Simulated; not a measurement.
Start from BAs in the zinc blende structure (space group F-43m, No. 216; a = 4.809 Å). Axes: x, y, z lie along the cube axes.

The values are results of PBE, scalar-relativistic without spin-orbit coupling, not measurements.

The change: biaxial strain −2.00 %, plane normal [001], relaxed out of plane (Cartesian); in-plane vectors clamped, the third vector and the atoms free.

Q: What happens to the in-plane stress?

A: The mean in-plane stress (compression positive) comes out as +6.5 GPa.

Q: Estimate the effect on the energy relative to the base.

A: The energy rises by 11 meV/atom.

Stability against distortions was not tested.
